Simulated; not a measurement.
CsCl-type TiCo was calculated with PBE (plane waves, PAW).

Numerical settings: plane-wave cutoff 520 eV, 22×22×22 k mesh, Fermi–Dirac smearing of 0.03 eV width (chosen automatically), no spin polarisation, scalar-relativistic PAW data made under PBE.

Computed at the level's own relaxed cell.

Hill averages of the elastic tensor: K = 178.5 GPa, G = 43.5 GPa. Volume 13.124 Å³/atom, mean atomic mass 53.400 u.

Work out the density, the sound velocities of a polycrystal and the elastic Debye temperature at this level.

ρ = 1.66054 × 53.400/13.124 = 6.757 g/cm³. v_l = √[(K + 4G/3)/ρ] = 5.916 km/s and v_t = √(G/ρ) = 2.537 km/s. The mean follows from 3/v_m³ = 1/v_l³ + 2/v_t³: v_m = 2.867 km/s. Θ_D = (ħ/k_B) v_m (6π²/V)^(1/3) = 76.38 K Å s/km × 2.867 × 1.6524 Å⁻¹ = 362 K, counting all atoms of the cell.
